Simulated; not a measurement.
Start from a 24-atom supercell of TaC in the rock salt structure (space group Fm-3m, No. 225; a = 4.4400 Å) at its relaxed geometry.

Computed with PBEsol/PAW, spin-orbit coupling left out.

One neutral defect a cell, atoms relaxed at fixed cell.

One change was made to it. Results:

The pressure increases by 16.03 GPa (-0.1 GPa → 16.0 GPa); the largest displacement of a host atom from its site in the perfect cell amounts to 0.17 Å.

Task: Name the change that was made.
(A) Ta vacancy
(B) Mo on a C site
(C) Li interstitial (started 1.92 Å from the nearest host atom), symmetric start
(D) Ge on a C site

Result: D, Ge on a C site. For comparison, the pressure in the other runs: Li interstitial (started 1.92 Å from the nearest host atom), symmetric start gives 10.4 GPa; Mo on a C site, which moved well off the site as it relaxed, gives 22.2 GPa; Ta vacancy gives -3.3 GPa.

In so small a cell the defect repeats every few ångströms: this is an ordered compound, not a dilute defect. Defects with a symmetric start kept the site's symmetry and may sit on a saddle; the others started slightly shaken. The final runs are not spin-polarised. An odd electron count without spin: LiTa12C12 and Ta11C12.
